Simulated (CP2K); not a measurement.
CP2K run on Na (P6_3/mmc, 2 atoms in the cell): self-consistent single point.

Method of the run: PBE, GPW, DZVP-MOLOPT-SR-GTH basis, GTH-PBE potentials (GTH_POTENTIALS) run with CP2K.

```yaml
crystal:
  lattice:
    - [3.68877, 0.00000, 0.00000]
    - [-1.84438, 3.19457, 0.00000]
    - [0.00000, 0.00000, 6.26919]
  atoms:
    - { symbol: Na, position: [0.33333, 0.66667, 0.25000] }
    - { symbol: Na, position: [0.66667, 0.33333, 0.75000] }
```

Reference input (self-consistent single point, DFT PBE, GPW, DZVP-MOLOPT-SR-GTH basis, GTH-PBE potentials (GTH_POTENTIALS)): CUTOFF = 950 Ry; REL_CUTOFF = 50 Ry; SMEAR/METHOD = METHFESSEL_PAXTON; SIGMA = 0.272 eV; KPOINTS/SCHEME = MONKHORST-PACK 8 8 5; GAMMA_CENTERED = T; XC_FUNCTIONAL = PBE; Na/BASIS_SET = DZVP-MOLOPT-SR-GTH; Na/POTENTIAL = GTH-PBE-q9; METHOD = GPW; EPS_DEFAULT = 1e-11; NGRIDS = 5. This run's input differs from it in these lines:

```diff
@@ -35,3 +35,3 @@
         METHOD METHFESSEL_PAXTON
-        SIGMA [eV] 0.272
+        SIGMA [eV] 0.3
       &END SMEAR
@@ -39,3 +39,3 @@
     &KPOINTS
-      SCHEME MONKHORST-PACK 8 8 5
+      SCHEME MONKHORST-PACK 10 10 5
       GAMMA_CENTERED T
```

Output, abridged:

```
 SCF WAVEFUNCTION OPTIMIZATION

  Step     Update method      Time    Convergence         Total energy    Change
     1 NoMix/Diag. 0.30E+00      -     0.70589830       -95.6820176279 -9.57E+01
     2 Broy./Diag. 0.30E+00      -     0.00791134       -95.1848931272  4.97E-01
     3 Broy./Diag. 0.30E+00      -     0.01325902       -95.5570219591 -3.72E-01
     4 Broy./Diag. 0.30E+00      -     0.00047324       -95.6516483931 -9.46E-02
     5 Broy./Diag. 0.30E+00      -     0.00072131       -95.6444538681  7.19E-03
     6 Broy./Diag. 0.30E+00      -     0.00000476       -95.6393714847  5.08E-03
     7 Broy./Diag. 0.30E+00      -     0.00000951       -95.6393947533 -2.33E-05
     8 Broy./Diag. 0.30E+00      -     0.00000039       -95.6393515143  4.32E-05
  *** SCF run converged in     8 steps ***

  Overlap energy of the core charge distribution:               0.00000000000000
  Self energy of the core charge distribution:               -253.88531259649037
  Core Hamiltonian energy:                                     68.48902074156869
  Hartree energy:                                             104.08908269862921
  Exchange-correlation energy:                                -14.33205245560533
  Smearing free energy correction:                             -0.00008990224543
  Fermi energy:                                                 0.05214556316927

  Total energy:                                               -95.63935151426385

 ENERGY| Total FORCE_EVAL ( QS ) energy [hartree]            -95.639356895981834

 FORCES| Atomic forces [hartree/bohr]
   [... lines left out ...]

 STRESS| Analytical stress tensor [bar]
 STRESS|                        x                   y                   z
 STRESS|      x        5.91480503445E+03  -1.28992447754E+02   4.31566128734E-09
 STRESS|      y       -1.28992447754E+02   5.76584659072E+03  -1.99645851524E-09
 STRESS|      z        4.31566128734E-09  -1.99645851524E-09  -5.88079416224E+02
 STRESS| 1/3 Trace                                             3.69752406965E+03
```

The run converged in 8 iterations. Against the reference run the free energy falls by 3.4 meV/atom, the pressure moves little (0.38 to 0.37 GPa) and the largest force stays at 0.006 eV/Å. Symmetry makes the forces on these sites zero, so that remainder is numerical error, which the denser k-mesh doesn't remove.

The starting cell comes from a database of computed structures (which also holds hypothetical and non-ambient phases and stackings), without a prior relaxation at this level. Values carry the incompleteness of an atom-centred basis.
